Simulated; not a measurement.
The parent structure is VN (space group P-6m2, No. 187; a = 2.711 Å, c = 2.621 Å; a cell from a computed database, its experimental status unchecked; relaxed with 0.1 eV smearing). Axes: x lies along a and z along c of the hexagonal cell.

Level of theory: PBEsol, PAW, cutoff 420 eV, without spin-orbit coupling, earlier PAW set.

Base values:

The pressure is 0.0 GPa and the shortest interatomic distance comes out as 2.041 Å.

It is then changed as follows: a pure shear with ε_xy = ε_yx = 0.0156, atoms relaxed at fixed cell.

Q: Estimate the effect on the energy relative to the base.

A: The energy grows by 6.0 meV/atom.

Q: What does the calculation give for the pressure after the change?

A: The pressure (mean of the normal stresses, compression positive) goes from zero to 0.2 GPa.

Q: What happens to the shortest interatomic distance?

A: The shortest interatomic distance drops by 0.011 Å (2.041 Å → 2.030 Å).

The cells carry an imposed strain or load. Stability against distortions was not tested. Seeded moments were not kept for the base. The final runs are not spin-polarised.
